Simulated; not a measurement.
The parent structure is InP in the CsCl type structure (space group Pm-3m, No. 221; a = 3.449 Å; a hypothetical phase, not in the database extracts checked; relaxed with 0.1 eV smearing). Axes: x, y, z lie along the cube axes.

(Cell as relaxed with PBE.)

Levels (PAW): PBE (420 eV, no SOC); PBEsol (420 eV, no spin-orbit coupling).

Each level relaxes its own structure.

```
base                      PBE    PBEsol
-------------------  --------  --------
volume per atom      20.52 Å³  19.44 Å³
lattice parameter a  344.9 pm  338.8 pm
band gap                 zero      zero
```

Perturbation: tensile biaxial strain of 1.63 % in the plane normal to [001], as in epitaxy on a mismatched substrate; the out-of-plane cell vector and the atoms relax.

| quantity | PBE | PBEsol |
|---|---|---|
| out-of-plane strain | -3.17 % | [?] |
| shortest interatomic distance | 298.9 pm | [?] |
| mean in-plane stress (compression positive) | +0.1 GPa | [?] |

Question: What does PBEsol give?

Answer: 
- out-of-plane strain, PBEsol: -3.07 %
- shortest interatomic distance, PBEsol: 293.7 pm
- mean in-plane stress (compression positive), PBEsol: 0.0 GPa

PBE's out-of-plane strain lies 0.10 % below PBEsol's; PBE's shortest interatomic distance lies 5.2 pm above PBEsol's (1.8 %); PBE's in-plane stress lies 0.1 GPa above PBEsol's. Neither level is exact; PBEsol is the comparison here, not a measurement.

Whether these cells are dynamically stable was not tested. All final runs are without spin polarisation.
